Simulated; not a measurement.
GaAs (R3m), PBE with spin-orbit coupling, rigid bands: Condition of this run: biaxial stress in (111) of 2.4 GPa (compression positive) (the target of the relaxation). band gap 0.48 eV, N_c = 2.08e17 cm⁻³ and N_v = 3.93e18 cm⁻³ at 300 K, conductivity masses of 0.0439 mₑ (electrons) and 0.286 mₑ (holes). Take k_BT = 0.02585 eV.

What thermal injection velocity √(2k_BT/πm) limits a ballistic channel?

2.57e7 cm/s for electrons and 1.01e7 cm/s for holes, a ratio of √(m_h/m_e) = 2.55, for dilute carriers.

Find the intrinsic carrier density and the intrinsic Fermi level.

n_i = √(N_c N_v) exp(−E_g/2k_BT) = 9.04e17 × exp(−9.28) = 8.4e13 cm⁻³. The level lies (k_BT/2) ln(N_v/N_c) = 38 meV from mid-gap (positive towards the conduction band). Each 0.1 eV added to the gap lowers n_i by a factor of 6.9.

A film of it is 8 nm thick. Estimate the confinement energies in an infinite well.

ħ²π²/(2m t²) = 0.376 eV·nm²/(m/mₑ × t²) gives 134 meV for electrons and 20.5 meV for holes, so the gap would widen to about 0.63 eV. Finite barriers and nonparabolic bands lower this, and with several valleys or bands the heaviest mass along the normal sets the lowest level, not this average.

Rigid, parabolic bands with the computed gap; masses take one relaxation time for all states. Geometry: cell and atoms relaxed with PBEsol.
